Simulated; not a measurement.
Reference: BeS (F-43m), PBEsol with spin-orbit coupling, rigid bands (plane waves, PAW); axes and stresses refer to this cell.

```xyz
2
Lattice="0.0000 2.4189 2.4189 2.4189 0.0000 2.4189 2.4189 2.4189 0.0000" Properties=species:S:1:pos:R:3 pbc="T T T"
Be     0.0000     0.0000     0.0000
S      3.6284     3.6284     3.6284
```

The electron conductivity mass is 0.37 mₑ and the Seebeck coefficient, p-type 1e19 cm⁻³ is 368 μV/K. The Seebeck coefficient, n-type 1e19 cm⁻³ is -275 μV/K.

```
Change                                                        electron conductivity mass  Seebeck coefficient, p-type 1e19 cm⁻³  Seebeck coefficient, n-type 1e19 cm⁻³
------------------------------------------------------------  --------------------------  -------------------------------------  -------------------------------------
biaxial stress xx = yy = 2 GPa (compression positive)                                  …                               338 μV/K                              -242 μV/K
uniaxial stress along [110] of 1 GPa (compression positive)                            …                               355 μV/K                              -265 μV/K
uniaxial stress along [111] of -1 GPa (compression positive)                     0.37 mₑ                               362 μV/K                              -275 μV/K
uniaxial stress along [111] of 1 GPa (compression positive)                      0.37 mₑ                               357 μV/K                              -275 μV/K
uniaxial stress along [111] of 2 GPa (compression positive)                      0.37 mₑ                               322 μV/K                              -275 μV/K
uniaxial stress zz = -1 GPa (compression positive)                               0.37 mₑ                                      …                              -252 μV/K
```

Problem. What belongs in the gaps?

Solution. 
- biaxial stress xx = yy = 2 GPa (compression positive), electron conductivity mass: 0.37 mₑ
- uniaxial stress along [110] of 1 GPa (compression positive), electron conductivity mass: 0.37 mₑ
- uniaxial stress zz = -1 GPa (compression positive), Seebeck coefficient, p-type 1e19 cm⁻³: 358 μV/K

Masses are for dilute carriers at 300 K, harmonic means over directions unless an axis is named. Seebeck coefficients are for the stated density at 300 K, with one relaxation time for all states and whether or not that doping can be reached. Stresses and pressures are the targets of the relaxation.  The structure type is held under load, also where the real crystal would transform.
